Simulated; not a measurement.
A periodic model of amorphous In$_{9}$Ga$_{9}$Zn$_{9}$O$_{38}$Ti: The frame is taken from the quench, at a set temperature of 300 K (mean kinetic temperature of the stretch 338 K), run with the CHGNet potential and a short-range wall. O atoms were pushed apart under 1.9 Å during the dynamics, to hinder bonds among them. The volume is set by the preparation, not predicted. It is a model cell: composition and starting density were chosen by hand, and all elements were melted together. The stretch lasted under a few ps.

```yaml
crystal:
  lattice:
    - [9.41138, 0.00000, 0.00000]
    - [0.00000, 9.41138, 0.00000]
    - [0.00000, 0.00000, 9.41138]
  atoms:
    - { symbol: In, position: [0.37571, 0.73712, 0.91239] }
    - { symbol: In, position: [0.19779, 0.09587, 0.09567] }
    - { symbol: In, position: [0.84824, 0.22234, 0.89078] }
    - { symbol: In, position: [0.69780, 0.72321, 0.02877] }
    - { symbol: In, position: [0.21326, 0.37936, 0.67780] }
    - { symbol: In, position: [0.20358, 0.97088, 0.70813] }
    - { symbol: In, position: [0.08938, 0.52343, 0.33253] }
    - { symbol: In, position: [0.48049, 0.35371, 0.95528] }
    - { symbol: In, position: [0.76645, 0.74471, 0.39427] }
    - { symbol: Ga, position: [0.79547, 0.93201, 0.71495] }
    - { symbol: Ga, position: [0.84672, 0.39108, 0.56623] }
    - { symbol: Ga, position: [0.69203, 0.39339, 0.19566] }
    - { symbol: Ga, position: [0.10682, 0.49986, 0.97435] }
    - { symbol: Ga, position: [0.54663, 0.31451, 0.63183] }
    - { symbol: Ga, position: [0.33450, 0.66867, 0.52120] }
    - { symbol: Ga, position: [0.14202, 0.85469, 0.35778] }
    - { symbol: Ga, position: [0.51391, 0.03898, 0.88448] }
    - { symbol: Ga, position: [0.05369, 0.77546, 0.94379] }
    - { symbol: Zn, position: [0.87876, 0.97762, 0.17426] }
    - { symbol: Zn, position: [0.47816, 0.95819, 0.21689] }
    - { symbol: Zn, position: [0.96537, 0.27632, 0.22337] }
    - { symbol: Zn, position: [0.38087, 0.26442, 0.34840] }
    - { symbol: Zn, position: [0.98769, 0.66587, 0.64356] }
    - { symbol: Zn, position: [0.69842, 0.10493, 0.40690] }
    - { symbol: Zn, position: [0.40327, 0.57153, 0.19141] }
    - { symbol: Zn, position: [0.50561, 0.93992, 0.54781] }
    - { symbol: Zn, position: [0.09519, 0.15909, 0.44684] }
    - { symbol: O, position: [0.99356, 0.71958, 0.38886] }
    - { symbol: O, position: [0.72637, 0.92479, 0.53329] }
    - { symbol: O, position: [0.39567, 0.38994, 0.52537] }
    - { symbol: O, position: [0.39795, 0.64612, 0.70904] }
    - { symbol: O, position: [0.27172, 0.91693, 0.22388] }
    - { symbol: O, position: [0.49440, 0.08417, 0.39561] }
    - { symbol: O, position: [0.75492, 0.58035, 0.22331] }
    - { symbol: O, position: [0.94983, 0.33518, 0.73187] }
    - { symbol: O, position: [0.18915, 0.24815, 0.26573] }
    - { symbol: O, position: [0.71200, 0.06364, 0.83500] }
    - { symbol: O, position: [0.00215, 0.01638, 0.34685] }
    - { symbol: O, position: [0.19651, 0.66078, 0.03180] }
    - { symbol: O, position: [0.45930, 0.20591, 0.78323] }
    - { symbol: O, position: [0.25575, 0.85362, 0.52189] }
    - { symbol: O, position: [0.69251, 0.77272, 0.78626] }
    - { symbol: O, position: [0.18780, 0.16722, 0.62094] }
    - { symbol: O, position: [0.69399, 0.34705, 0.00159] }
    - { symbol: O, position: [0.51135, 0.59034, 0.00508] }
    - { symbol: O, position: [0.98059, 0.35839, 0.43905] }
    - { symbol: O, position: [0.76800, 0.21089, 0.24935] }
    - { symbol: O, position: [0.18299, 0.91853, 0.91650] }
    - { symbol: O, position: [0.99008, 0.61703, 0.85193] }
    - { symbol: O, position: [0.52146, 0.87493, 0.00096] }
    - { symbol: O, position: [0.42361, 0.92532, 0.73704] }
    - { symbol: O, position: [0.98232, 0.13357, 0.04263] }
    - { symbol: O, position: [0.69176, 0.88316, 0.23159] }
    - { symbol: O, position: [0.98783, 0.87695, 0.70600] }
    - { symbol: O, position: [0.00785, 0.46310, 0.13512] }
    - { symbol: O, position: [0.49513, 0.38388, 0.21321] }
    - { symbol: O, position: [0.70283, 0.25388, 0.54648] }
    - { symbol: O, position: [0.54103, 0.70105, 0.49214] }
    - { symbol: O, position: [0.28237, 0.64080, 0.32289] }
    - { symbol: O, position: [0.24649, 0.39838, 0.89265] }
    - { symbol: O, position: [0.42081, 0.12816, 0.04739] }
    - { symbol: O, position: [0.15927, 0.56505, 0.56692] }
    - { symbol: O, position: [0.79328, 0.59081, 0.57934] }
    - { symbol: O, position: [0.60879, 0.45501, 0.74838] }
    - { symbol: O, position: [0.88635, 0.83713, 0.02341] }
    - { symbol: Ti, position: [0.60364, 0.64312, 0.68178] }
```

Method: PBE, scalar-relativistic without spin-orbit coupling (plane waves to 420 eV, PAW). Sampling: the zone centre alone; Fermi-Dirac width 0.02 eV; no spin polarisation.

Task: What static pressure (without the ions' kinetic part) does the frame have on this sampling and cutoff?

Result: 3.96 GPa

Task: Which atoms bear the largest forces, and how large is the r.m.s. force component?

Result: Ti66 (2.57 eV/Å along [-0.15, -0.88, -0.45]), Ga14 (2.37 eV/Å along [-0.94, -0.24, 0.23]), Ga11 (2.33 eV/Å along [-0.38, 0.04, 0.92]), O46 (1.91 eV/Å along [0.55, -0.24, -0.80]), O39 (1.88 eV/Å along [0.80, 0.47, 0.37]), Ga18 (1.80 eV/Å along [-0.75, 0.66, 0.02]), In1 (1.77 eV/Å along [-0.73, 0.59, -0.34]), O64 (1.62 eV/Å along [0.20, 0.97, 0.15]). The r.m.s. component is 0.66 eV/Å.
